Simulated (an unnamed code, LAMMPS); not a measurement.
**Si well of 8 atomic layers along [001] in random Si0.8Ge0.2, interfaces graded over 8 layers**

Cell 16.58 × 16.58 × 43.96 Å, Si498Ge78, 576 atoms. Prepared with Tersoff's 1989 multicomponent potential (SiCGe.tersoff) in LAMMPS: minimisation of the atoms in a fixed cell, which is stretched for this potential (pressure -2.7 GPa). 

That structure was relaxed on briefly in the same fixed cell with PBE, support functions at accuracy medium on the grid of 370 eV in the unnamed code. Basis: localised support functions (accuracy medium) on a full density matrix. k-points: zone centre alone; occupations: Fermi-Dirac, 0.010 eV; spin polarisation not allowed. Spin-orbit coupling is left out.

Question: What does DFT change in the classical structure?

Answer: The energy falls by 0.2 meV an atom over 2 steps; atoms move by 0.008 Å root mean square, 0.02 Å at most. Forces of a few hundredths of an eV/Å remain, so this is not yet the full DFT minimum, and the cell could not change.
```json
[
 {"quantity": "4-fold atoms (%)", "classical minimum": "100.0", "after DFT steps": "100.0"},
 {"quantity": "spread of bond angles (°)", "classical minimum": "0.7", "after DFT steps": "0.9"}
]
```
